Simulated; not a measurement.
Start of a relaxation of (GaAs)6/(AlAs)6 wurtzite (0001) superlattice on GaAs -1.0% (GaAs and AlAs held in this type, which need not be the stable form):

```yaml
crystal:
  lattice:
    - [4.00909, 0.00000, 0.00000]
    - [-2.00454, 3.47197, 0.00000]
    - [0.00000, 0.00000, 40.20030]
  atoms:
    - { symbol: Ga, position: [0.33333, 0.66667, 0.00000] }
    - { symbol: As, position: [0.33333, 0.66667, 0.06286] }
    - { symbol: Ga, position: [0.66667, 0.33333, 0.08359] }
    - { symbol: As, position: [0.66667, 0.33333, 0.14645] }
    - { symbol: Ga, position: [0.33333, 0.66667, 0.16718] }
    - { symbol: As, position: [0.33333, 0.66667, 0.23005] }
    - { symbol: Ga, position: [0.66667, 0.33333, 0.25078] }
    - { symbol: As, position: [0.66667, 0.33333, 0.31364] }
    - { symbol: Ga, position: [0.33333, 0.66667, 0.33437] }
    - { symbol: As, position: [0.33333, 0.66667, 0.39723] }
    - { symbol: Ga, position: [0.66667, 0.33333, 0.41796] }
    - { symbol: As, position: [0.66667, 0.33333, 0.48082] }
    - { symbol: Al, position: [0.33333, 0.66667, 0.50142] }
    - { symbol: As, position: [0.33333, 0.66667, 0.56390] }
    - { symbol: Al, position: [0.66667, 0.33333, 0.58450] }
    - { symbol: As, position: [0.66667, 0.33333, 0.64697] }
    - { symbol: Al, position: [0.33333, 0.66667, 0.66757] }
    - { symbol: As, position: [0.33333, 0.66667, 0.73005] }
    - { symbol: Al, position: [0.66667, 0.33333, 0.75065] }
    - { symbol: As, position: [0.66667, 0.33333, 0.81312] }
    - { symbol: Al, position: [0.33333, 0.66667, 0.83372] }
    - { symbol: As, position: [0.33333, 0.66667, 0.89619] }
    - { symbol: Al, position: [0.66667, 0.33333, 0.91680] }
    - { symbol: As, position: [0.66667, 0.33333, 0.97927] }
```

The numbers are results of PBE (plane waves to 420 eV, PAW), not measurements. Spin–orbit coupling is left out. Its k-point mesh 9×9×1, Fermi–Dirac width 0.01 eV.

Held fixed: cell quantities a, b, angles; free forces relaxed under 0.02 eV/Å.

Question: What does it relax into, and how much energy is released?

Answer: The energy falls by 0.033 eV, and the end has space group P3m1, which the start had and the run cannot lower.

```yaml
crystal:
  lattice:
    - [4.00909, 0.00000, 0.00000]
    - [-2.00454, 3.47197, 0.00000]
    - [0.00000, 0.00000, 40.07868]
  atoms:
    - { symbol: Ga, position: [0.33333, 0.66667, 0.00064] }
    - { symbol: As, position: [0.33333, 0.66667, 0.06279] }
    - { symbol: Ga, position: [0.66667, 0.33333, 0.08409] }
    - { symbol: As, position: [0.66667, 0.33333, 0.14631] }
    - { symbol: Ga, position: [0.33333, 0.66667, 0.16762] }
    - { symbol: As, position: [0.33333, 0.66667, 0.22983] }
    - { symbol: Ga, position: [0.66667, 0.33333, 0.25113] }
    - { symbol: As, position: [0.66667, 0.33333, 0.31333] }
    - { symbol: Ga, position: [0.33333, 0.66667, 0.33463] }
    - { symbol: As, position: [0.33333, 0.66667, 0.39682] }
    - { symbol: Ga, position: [0.66667, 0.33333, 0.41816] }
    - { symbol: As, position: [0.66667, 0.33333, 0.48035] }
    - { symbol: Al, position: [0.33333, 0.66667, 0.50137] }
    - { symbol: As, position: [0.33333, 0.66667, 0.56341] }
    - { symbol: Al, position: [0.66667, 0.33333, 0.58456] }
    - { symbol: As, position: [0.66667, 0.33333, 0.64655] }
    - { symbol: Al, position: [0.33333, 0.66667, 0.66770] }
    - { symbol: As, position: [0.33333, 0.66667, 0.72969] }
    - { symbol: Al, position: [0.66667, 0.33333, 0.75085] }
    - { symbol: As, position: [0.66667, 0.33333, 0.81285] }
    - { symbol: Al, position: [0.33333, 0.66667, 0.83402] }
    - { symbol: As, position: [0.33333, 0.66667, 0.89603] }
    - { symbol: Al, position: [0.66667, 0.33333, 0.91715] }
    - { symbol: As, position: [0.66667, 0.33333, 0.97920] }
```
